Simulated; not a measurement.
A 54-atom cell of Ge on the W site in bcc W, charge 0, off equilibrium (a step of a relaxation). Method: PBE, PAW (plane waves to 420 eV). 4×4×4 shifted k-points, no spin polarisation. The relaxation began from host sites. No random moves were made, so the site's symmetry is held.

```
54
Lattice="9.553 0.000 0.000 0.000 9.553 0.000 0.000 0.000 9.553" Properties=species:S:1:pos:R:3 pbc="T T T"
Ge     0.000     0.000     0.000
W      1.592     1.592     1.592
W      0.000     0.000     3.184
W      1.592     1.592     4.776
W      0.000     0.000     6.369
W      1.592     1.592     7.961
W      0.000     3.184     0.000
W      1.592     4.776     1.592
W      0.000     3.184     3.184
W      1.592     4.776     4.776
W      0.000     3.184     6.369
W      1.592     4.776     7.961
W      0.000     6.369     0.000
W      1.592     7.961     1.592
W      0.000     6.369     3.184
W      1.592     7.961     4.776
W      0.000     6.369     6.369
W      1.592     7.961     7.961
W      3.184     0.000     0.000
W      4.776     1.592     1.592
W      3.184     0.000     3.184
W      4.776     1.592     4.776
W      3.184     0.000     6.369
W      4.776     1.592     7.961
W      3.184     3.184     0.000
W      4.776     4.776     1.592
W      3.184     3.184     3.184
W      4.776     4.776     4.776
W      3.184     3.184     6.369
W      4.776     4.776     7.961
W      3.184     6.369     0.000
W      4.776     7.961     1.592
W      3.184     6.369     3.184
W      4.776     7.961     4.776
W      3.184     6.369     6.369
W      4.776     7.961     7.961
W      6.369     0.000     0.000
W      7.961     1.592     1.592
W      6.369     0.000     3.184
W      7.961     1.592     4.776
W      6.369     0.000     6.369
W      7.961     1.592     7.961
W      6.369     3.184     0.000
W      7.961     4.776     1.592
W      6.369     3.184     3.184
W      7.961     4.776     4.776
W      6.369     3.184     6.369
W      7.961     4.776     7.961
W      6.369     6.369     0.000
W      7.961     7.961     1.592
W      6.369     6.369     3.184
W      7.961     7.961     4.776
W      6.369     6.369     6.369
W      7.961     7.961     7.961
```

**Question.** Which atoms (counted from 1) feel the largest forces, and how much energy is released by the end of this relaxation?

**Answer.** 
| atom | Fx | Fy | Fz | size (eV/Å) |
|---|---|---|---|---|
| W2 | 0.26 | 0.26 | 0.26 | 0.45 |
| W6 | 0.26 | 0.26 | -0.26 | 0.45 |
| W14 | 0.26 | -0.26 | 0.26 | 0.45 |
| W18 | 0.26 | -0.26 | -0.26 | 0.45 |
| W50 | -0.26 | -0.26 | 0.26 | 0.45 |
| W54 | -0.26 | -0.26 | -0.26 | 0.45 |
| W42 | -0.26 | 0.26 | -0.26 | 0.45 |
| W38 | -0.26 | 0.26 | 0.26 | 0.45 |
Relaxation lowers the energy by 0.042 eV.
